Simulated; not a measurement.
Defect: interstitial Rb in RbBr (Fm-3m), charge state +1. Calculation: PBE, PAW (plane waves to 420 eV).

Settings: 64 host sites, the relaxed PBE lattice, the Γ point alone, smearing 0.01 eV, spin-restricted, no image-charge correction. No zero-point or tunnelling terms. The charge state is imposed; whether it is stable for some Fermi level was not computed. Sites that were not tried may lie lower.

Barriers: single points on a 2×2×2 k-point mesh shifted by half a step at the bands' geometries.

Relaxed starting cell (atoms counted from 1):

```yaml
crystal:
  lattice:
    - [14.02705, 0.00000, 0.00000]
    - [0.00000, 14.02705, 0.00000]
    - [0.00000, 0.00000, 14.02705]
  atoms:
    - { symbol: Rb, position: [0.97884, 0.02136, 0.02172] }
    - { symbol: Rb, position: [0.99893, 0.00113, 0.49828] }
    - { symbol: Rb, position: [0.99902, 0.49798, 0.00162] }
    - { symbol: Rb, position: [0.99985, 0.49670, 0.49721] }
    - { symbol: Rb, position: [0.50231, 0.00136, 0.00164] }
    - { symbol: Rb, position: [0.50340, 0.00026, 0.49718] }
    - { symbol: Rb, position: [0.50349, 0.49691, 0.00081] }
    - { symbol: Rb, position: [0.50025, 0.49988, 0.50041] }
    - { symbol: Br, position: [0.25429, 0.00443, 0.00466] }
    - { symbol: Br, position: [0.25046, 0.00047, 0.49620] }
    - { symbol: Br, position: [0.25056, 0.49591, 0.00098] }
    - { symbol: Br, position: [0.24932, 0.50081, 0.50132] }
    - { symbol: Br, position: [0.74595, 0.00071, 0.00109] }
    - { symbol: Br, position: [0.75088, 0.99942, 0.50147] }
    - { symbol: Br, position: [0.75099, 0.50113, 0.99999] }
    - { symbol: Br, position: [0.75081, 0.50093, 0.50148] }
    - { symbol: Rb, position: [0.99984, 0.25354, 0.25393] }
    - { symbol: Rb, position: [0.99889, 0.25223, 0.74955] }
    - { symbol: Rb, position: [0.99894, 0.74918, 0.25257] }
    - { symbol: Rb, position: [0.97844, 0.72856, 0.72894] }
    - { symbol: Rb, position: [0.50027, 0.25051, 0.25091] }
    - { symbol: Rb, position: [0.50341, 0.25351, 0.75051] }
    - { symbol: Rb, position: [0.50342, 0.75011, 0.25381] }
    - { symbol: Rb, position: [0.50226, 0.74902, 0.74934] }
    - { symbol: Br, position: [0.24934, 0.24936, 0.24977] }
    - { symbol: Br, position: [0.25044, 0.25433, 0.75017] }
    - { symbol: Br, position: [0.25048, 0.74978, 0.25458] }
    - { symbol: Br, position: [0.25450, 0.74544, 0.74575] }
    - { symbol: Br, position: [0.75079, 0.24958, 0.25000] }
    - { symbol: Br, position: [0.75087, 0.24929, 0.75145] }
    - { symbol: Br, position: [0.75091, 0.75104, 0.24966] }
    - { symbol: Br, position: [0.74580, 0.74969, 0.75010] }
    - { symbol: Rb, position: [0.25114, 0.00133, 0.25264] }
    - { symbol: Rb, position: [0.27169, 0.02187, 0.72873] }
    - { symbol: Rb, position: [0.25022, 0.49683, 0.25388] }
    - { symbol: Rb, position: [0.25114, 0.49776, 0.74939] }
    - { symbol: Rb, position: [0.74674, 0.00055, 0.25393] }
    - { symbol: Rb, position: [0.74781, 0.00123, 0.74954] }
    - { symbol: Rb, position: [0.74981, 0.50009, 0.25092] }
    - { symbol: Rb, position: [0.74668, 0.49679, 0.75051] }
    - { symbol: Br, position: [0.99960, 0.00069, 0.25462] }
    - { symbol: Br, position: [0.99580, 0.00421, 0.74634] }
    - { symbol: Br, position: [0.00076, 0.50112, 0.24967] }
    - { symbol: Br, position: [0.99957, 0.49585, 0.75011] }
    - { symbol: Br, position: [0.49919, 0.99956, 0.24970] }
    - { symbol: Br, position: [0.50424, 0.00059, 0.75011] }
    - { symbol: Br, position: [0.49924, 0.50109, 0.24982] }
    - { symbol: Br, position: [0.49921, 0.50094, 0.75136] }
    - { symbol: Rb, position: [0.25123, 0.25237, 0.00172] }
    - { symbol: Rb, position: [0.25017, 0.25339, 0.49721] }
    - { symbol: Rb, position: [0.27159, 0.72853, 0.02203] }
    - { symbol: Rb, position: [0.25116, 0.74889, 0.49805] }
    - { symbol: Rb, position: [0.74682, 0.25357, 0.00096] }
    - { symbol: Rb, position: [0.74979, 0.25035, 0.50053] }
    - { symbol: Rb, position: [0.74790, 0.74919, 0.00162] }
    - { symbol: Rb, position: [0.74669, 0.74995, 0.49718] }
    - { symbol: Br, position: [0.99967, 0.25427, 0.00109] }
    - { symbol: Br, position: [0.00073, 0.24919, 0.50148] }
    - { symbol: Br, position: [0.99604, 0.74615, 0.00444] }
    - { symbol: Br, position: [0.99958, 0.74960, 0.49621] }
    - { symbol: Br, position: [0.49929, 0.24941, 0.99996] }
    - { symbol: Br, position: [0.49920, 0.24928, 0.50149] }
    - { symbol: Br, position: [0.50425, 0.74983, 0.00089] }
    - { symbol: Br, position: [0.49923, 0.75082, 0.50127] }
    - { symbol: Rb, position: [0.12567, 0.87494, 0.87499] }
```
Cell charge +1.

End state 1 differs by these moves (Å; atoms that move under 0.08 Å are left out):

| atom | element | Δx | Δy | Δz |
|---|---|---|---|---|
| 1 | Rb | 0.28 | -0.28 | -0.26 |
| 2 | Rb | -0.28 | 0.28 | -0.26 |
| 17 | Rb | 0.00 | 0.00 | -0.09 |
| 20 | Rb | 0.00 | 0.00 | 0.61 |
| 23 | Rb | 0.00 | 0.00 | -0.09 |
| 27 | Br | 0.00 | 0.00 | -0.11 |
| 28 | Br | 0.00 | 0.00 | 0.14 |
| 34 | Rb | 0.00 | 0.00 | 0.61 |
| 35 | Rb | 0.00 | 0.00 | -0.09 |
| 37 | Rb | 0.00 | 0.00 | -0.09 |
| 41 | Br | 0.00 | 0.00 | -0.11 |
| 42 | Br | 0.00 | 0.00 | 0.12 |
| 51 | Rb | -0.28 | 0.29 | -0.26 |
| 52 | Rb | 0.29 | -0.28 | -0.26 |
| 65 | Rb | -0.01 | -0.01 | -3.49 |

What is the computed forward and backward barriers to end state 1 (PBE, PAW)?

forward 0.48 eV, backward 0.48 eV; at the saddle point atom 65 has neighbours 2 Br at 3.05; Rb at 3.34, Rb at 3.36 Å. The saddle point's order was not checked, and it lies on a symmetry element of the cell, where a band can be held.
